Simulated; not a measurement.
A computed series for BaTiO3: response to strain

The reference is BaTiO$_{3}$ (space group P4mm, No. 99; a = 3.9728 Å, c = 4.1123 Å). Axes: x, y, z lie along a, b, c of the conventional cell.

Strains are applied to the cell and any free atomic positions relax; under biaxial strain the out-of-plane vector relaxes too; under stress the whole cell relaxes. Symmetry keeps the polarisation along z throughout, so it can't turn in-plane, even where stretching along y or compression along z would favour that. The tetragonal phase is the room-temperature one; the low-temperature ground state is rhombohedral.

All numbers come from an electronic-structure code, r2SCAN, PAW, cutoff 500 eV, spin-orbit coupling left out, earlier PAW set.

Notes on the quantities. energy relative to the base: free energy F; pressure: mean of the normal stresses, compression positive.

```csv
variant,volume per atom,energy relative to the base,band gap,pressure
base,12.98 Å³,0 meV/atom,2.23 eV,0.00 GPa
"biaxial strain −0.81 %, plane normal [001], relaxed out of plane",12.93 Å³,+1.5 meV/atom,2.26 eV,1.55 GPa
"biaxial strain −0.56 %, plane normal [001], relaxed out of plane",12.94 Å³,+0.7 meV/atom,2.25 eV,1.08 GPa
isotropic strain −2.12 %,12.17 Å³,+26 meV/atom,2.33 eV,10.99 GPa
isotropic strain −0.31 %,12.86 Å³,+0.5 meV/atom,2.25 eV,1.38 GPa
uniaxial strain ε_xx = +0.43 %,13.04 Å³,+0.2 meV/atom,2.23 eV,-0.71 GPa
uniaxial strain ε_yy = +4.80 %,13.60 Å³,+24 meV/atom,2.14 eV,?
"uniaxial stress, 3 GPa compression along z",?,+3.1 meV/atom,2.23 eV,–
```

### Question
Some entries are withheld; estimate them.

### Answer

- uniaxial strain ε_yy = +4.80 %, pressure: -6.50 GPa
- uniaxial stress, 3 GPa compression along z, volume per atom: 12.78 Å³

Stability under load was not tested beyond the relaxation. The final runs are not spin-polarised.
